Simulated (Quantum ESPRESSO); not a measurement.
# Refining one setting for BN (P6_3/mmc, 8 atoms in the cell)

```yaml
crystal:
  lattice:
    - [2.32166, 0.00000, 0.00000]
    - [-1.16083, 2.01062, 0.00000]
    - [0.00000, 0.00000, 10.02710]
  atoms:
    - { symbol: B, position: [0.33333, 0.66667, 0.17100] }
    - { symbol: B, position: [0.66667, 0.33333, 0.67100] }
    - { symbol: B, position: [0.66667, 0.33333, 0.82900] }
    - { symbol: B, position: [0.33333, 0.66667, 0.32900] }
    - { symbol: N, position: [0.33333, 0.66667, 0.60160] }
    - { symbol: N, position: [0.66667, 0.33333, 0.10160] }
    - { symbol: N, position: [0.66667, 0.33333, 0.39840] }
    - { symbol: N, position: [0.33333, 0.66667, 0.89840] }
```

Method: PBEsol, GBRV 1.5 ultrasoft (PBESOL) pseudopotentials (plane waves; Quantum ESPRESSO).

The starting cell was generated: these elements placed on a structure prototype, without a prior relaxation; it need not be a known phase or ordering of this composition. Its lattice was rescaled by a random factor within 2.5 % of one. In the base run, with a pressure of about 58 GPa the cell is away from its equilibrium volume at this level. In the base run, forces exceed 1 eV/Å. The run gives no clean gap (levels at the Fermi energy touch, overlap or are partly filled at this smearing), which alone does not show that the compound is a metal.

Held fixed: occupations = smearing; smearing = marzari-vanderbilt; degauss = 0.0073499 Ry; potentials = {B: b_pbesol_v1.4.uspp.F.UPF, N: n_pbesol_v1.2.uspp.F.UPF}; K_POINTS = automatic 16 16 4 0 0 0; conv_thr = 1e-09 Ry; mixing_beta = 0.5. Moved along with it: ecutrho.

ΔF is the free energy per atom less that of the last row (80 Ry).

| ecutwfc | ΔF (meV/atom) | pressure (GPa) | largest force (eV/Å) | plane waves | iterations |
|---|---|---|---|---|---|
| 16 Ry | 2755.3 | -100.31 | 4.894 | 354 | 11 |
| 20 Ry | 985.8 | -27.46 | 6.605 | 497 | 12 |
| 24 Ry | 329.5 | 18.61 | 7.322 | 646 | 11 |
| 28 Ry | 107.9 | 41.34 | 7.368 | 811 | 10 |
| 32 Ry | 31.6 | 52.49 | 7.304 | 984 | 10 |
| 36 Ry | 10.2 | 57.10 | 7.301 | 1172 | 10 |
| 40 Ry | ___ | 58.40 | 7.301 | 1394 | 10 |
| 46 Ry | 5.8 | 58.34 | 7.301 | 1708 | 10 |
| 52 Ry | ___ | 58.13 | 7.302 | 2026 | 10 |
| 60 Ry | 1.57 | 58.21 | 7.301 | 2542 | 10 |
| 70 Ry | 0.36 | 58.40 | 7.301 | 3162 | 10 |
| 80 Ry | 0.00 | 58.38 | 7.300 | 3846 | 10 |

Question: Some entries are withheld; supply them.

Answer: 
- 40 Ry, ΔF (meV/atom): 6.5
- 52 Ry, ΔF (meV/atom): 4.0
